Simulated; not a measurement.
Start of a relaxation of SiC/AlN (001) superlattice on SiC, mixed-anion interfaces in a 2x1 pattern (AlN held in this type, which need not be the stable form):

```yaml
crystal:
  lattice:
    - [6.19411, 0.00000, 0.00000]
    - [0.00000, 3.09705, 0.00000]
    - [0.00000, 0.00000, 26.38071]
  atoms:
    - { symbol: N, position: [0.25000, 0.00000, 0.00000] }
    - { symbol: C, position: [0.75000, 0.00000, 0.00000] }
    - { symbol: Si, position: [0.25000, 0.50000, 0.04151] }
    - { symbol: Si, position: [0.75000, 0.50000, 0.04151] }
    - { symbol: C, position: [0.00000, 0.50000, 0.08301] }
    - { symbol: C, position: [0.50000, 0.50000, 0.08301] }
    - { symbol: Si, position: [0.00000, 0.00000, 0.12452] }
    - { symbol: Si, position: [0.50000, 0.00000, 0.12452] }
    - { symbol: C, position: [0.25000, 0.00000, 0.16602] }
    - { symbol: C, position: [0.75000, 0.00000, 0.16602] }
    - { symbol: Si, position: [0.25000, 0.50000, 0.20753] }
    - { symbol: Si, position: [0.75000, 0.50000, 0.20753] }
    - { symbol: C, position: [0.00000, 0.50000, 0.24903] }
    - { symbol: C, position: [0.50000, 0.50000, 0.24903] }
    - { symbol: Si, position: [0.00000, 0.00000, 0.29054] }
    - { symbol: Si, position: [0.50000, 0.00000, 0.29054] }
    - { symbol: C, position: [0.25000, 0.00000, 0.33204] }
    - { symbol: C, position: [0.75000, 0.00000, 0.33204] }
    - { symbol: Si, position: [0.25000, 0.50000, 0.37355] }
    - { symbol: Si, position: [0.75000, 0.50000, 0.37355] }
    - { symbol: C, position: [0.00000, 0.50000, 0.41506] }
    - { symbol: C, position: [0.50000, 0.50000, 0.41506] }
    - { symbol: Si, position: [0.00000, 0.00000, 0.45656] }
    - { symbol: Si, position: [0.50000, 0.00000, 0.45656] }
    - { symbol: N, position: [0.25000, 0.00000, 0.49807] }
    - { symbol: C, position: [0.75000, 0.00000, 0.49807] }
    - { symbol: Al, position: [0.25000, 0.50000, 0.53989] }
    - { symbol: Al, position: [0.75000, 0.50000, 0.53989] }
    - { symbol: N, position: [0.00000, 0.50000, 0.58172] }
    - { symbol: N, position: [0.50000, 0.50000, 0.58172] }
    - { symbol: Al, position: [0.00000, 0.00000, 0.62355] }
    - { symbol: Al, position: [0.50000, 0.00000, 0.62355] }
    - { symbol: N, position: [0.25000, 0.00000, 0.66538] }
    - { symbol: N, position: [0.75000, 0.00000, 0.66538] }
    - { symbol: Al, position: [0.25000, 0.50000, 0.70721] }
    - { symbol: Al, position: [0.75000, 0.50000, 0.70721] }
    - { symbol: N, position: [0.00000, 0.50000, 0.74903] }
    - { symbol: N, position: [0.50000, 0.50000, 0.74903] }
    - { symbol: Al, position: [0.00000, 0.00000, 0.79086] }
    - { symbol: Al, position: [0.50000, 0.00000, 0.79086] }
    - { symbol: N, position: [0.25000, 0.00000, 0.83269] }
    - { symbol: N, position: [0.75000, 0.00000, 0.83269] }
    - { symbol: Al, position: [0.25000, 0.50000, 0.87452] }
    - { symbol: Al, position: [0.75000, 0.50000, 0.87452] }
    - { symbol: N, position: [0.00000, 0.50000, 0.91634] }
    - { symbol: N, position: [0.50000, 0.50000, 0.91634] }
    - { symbol: Al, position: [0.00000, 0.00000, 0.95817] }
    - { symbol: Al, position: [0.50000, 0.00000, 0.95817] }
```

The numbers are results of PBE (plane waves to 420 eV, PAW), not measurements. No spin–orbit coupling. Its k-point mesh 4×8×1, Fermi–Dirac width 0.01 eV.

Held fixed: cell quantities a, b, angles; free forces relaxed under 0.025 eV/Å.

Question: What does it relax into, and how much energy is released?

Answer: The energy falls by 0.429 eV, and the end has space group Pmm2, which the start had and the run cannot lower.

```yaml
crystal:
  lattice:
    - [6.19411, 0.00000, 0.00000]
    - [0.00000, 3.09705, 0.00000]
    - [0.00000, 0.00000, 26.45706]
  atoms:
    - { symbol: N, position: [0.25000, 0.00000, 0.00332] }
    - { symbol: C, position: [0.75000, 0.00000, 0.00332] }
    - { symbol: Si, position: [0.25000, 0.50000, 0.04316] }
    - { symbol: Si, position: [0.75000, 0.50000, 0.04144] }
    - { symbol: C, position: [0.00218, 0.50000, 0.08353] }
    - { symbol: C, position: [0.49782, 0.50000, 0.08353] }
    - { symbol: Si, position: [0.00182, 0.00000, 0.12493] }
    - { symbol: Si, position: [0.49818, 0.00000, 0.12493] }
    - { symbol: C, position: [0.25000, 0.00000, 0.16685] }
    - { symbol: C, position: [0.75000, 0.00000, 0.16579] }
    - { symbol: Si, position: [0.25000, 0.50000, 0.20802] }
    - { symbol: Si, position: [0.75000, 0.50000, 0.20737] }
    - { symbol: C, position: [0.99884, 0.50000, 0.24907] }
    - { symbol: C, position: [0.50116, 0.50000, 0.24907] }
    - { symbol: Si, position: [0.99924, 0.00000, 0.29044] }
    - { symbol: Si, position: [0.50076, 0.00000, 0.29044] }
    - { symbol: C, position: [0.25000, 0.00000, 0.33128] }
    - { symbol: C, position: [0.75000, 0.00000, 0.33236] }
    - { symbol: Si, position: [0.25000, 0.50000, 0.37256] }
    - { symbol: Si, position: [0.75000, 0.50000, 0.37386] }
    - { symbol: C, position: [0.00444, 0.50000, 0.41462] }
    - { symbol: C, position: [0.49556, 0.50000, 0.41462] }
    - { symbol: Si, position: [0.99574, 0.00000, 0.45580] }
    - { symbol: Si, position: [0.50426, 0.00000, 0.45580] }
    - { symbol: N, position: [0.25000, 0.00000, 0.49460] }
    - { symbol: C, position: [0.75000, 0.00000, 0.49530] }
    - { symbol: Al, position: [0.25000, 0.50000, 0.53958] }
    - { symbol: Al, position: [0.75000, 0.50000, 0.53987] }
    - { symbol: N, position: [0.00406, 0.50000, 0.58168] }
    - { symbol: N, position: [0.49594, 0.50000, 0.58168] }
    - { symbol: Al, position: [0.00184, 0.00000, 0.62349] }
    - { symbol: Al, position: [0.49816, 0.00000, 0.62349] }
    - { symbol: N, position: [0.25000, 0.00000, 0.66584] }
    - { symbol: N, position: [0.75000, 0.00000, 0.66479] }
    - { symbol: Al, position: [0.25000, 0.50000, 0.70748] }
    - { symbol: Al, position: [0.75000, 0.50000, 0.70682] }
    - { symbol: N, position: [0.99881, 0.50000, 0.74898] }
    - { symbol: N, position: [0.50119, 0.50000, 0.74898] }
    - { symbol: Al, position: [0.99900, 0.00000, 0.79081] }
    - { symbol: Al, position: [0.50100, 0.00000, 0.79081] }
    - { symbol: N, position: [0.25000, 0.00000, 0.83205] }
    - { symbol: N, position: [0.75000, 0.00000, 0.83324] }
    - { symbol: Al, position: [0.25000, 0.50000, 0.87374] }
    - { symbol: Al, position: [0.75000, 0.50000, 0.87521] }
    - { symbol: N, position: [0.00466, 0.50000, 0.91630] }
    - { symbol: N, position: [0.49534, 0.50000, 0.91630] }
    - { symbol: Al, position: [0.99680, 0.00000, 0.95823] }
    - { symbol: Al, position: [0.50320, 0.00000, 0.95823] }
```
